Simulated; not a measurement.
AlAs under load (space group R3m), PBEsol with spin-orbit coupling, rigid bands. Condition of this run: uniaxial stress along [111] of -1 GPa (compression positive) (the target of the relaxation). Band gap 1.23 eV, N_c = 1.75e19 cm⁻³ and N_v = 1.27e19 cm⁻³ at 300 K, conductivity masses of 0.328 mₑ (electrons) and 0.553 mₑ (holes). Take k_BT = 0.02585 eV.

Question: Find the intrinsic carrier density and the intrinsic Fermi level.

Answer: n_i = √(N_c N_v) exp(−E_g/2k_BT) = 1.49e19 × exp(−23.79) = 6.9e8 cm⁻³. The level lies (k_BT/2) ln(N_v/N_c) = -4 meV from mid-gap (positive towards the conduction band). Each 0.1 eV added to the gap lowers n_i by a factor of 6.9.

Question: What thermal injection velocity √(2k_BT/πm) limits a ballistic channel?

Answer: 9.39e6 cm/s for electrons and 7.23e6 cm/s for holes, a ratio of √(m_h/m_e) = 1.30, for dilute carriers.

Question: A film of it is 8 nm thick. Estimate the confinement energies in an infinite well.

Answer: ħ²π²/(2m t²) = 0.376 eV·nm²/(m/mₑ × t²) gives 17.9 meV for electrons and 10.6 meV for holes, so the gap would widen to about 1.26 eV. Finite barriers and nonparabolic bands lower this, and with several valleys or bands the heaviest mass along the normal sets the lowest level, not this average.

Rigid bands with the computed gap, which PBEsol puts far below the measured one, so the real n_i is lower by orders of magnitude; masses take one relaxation time for all states.
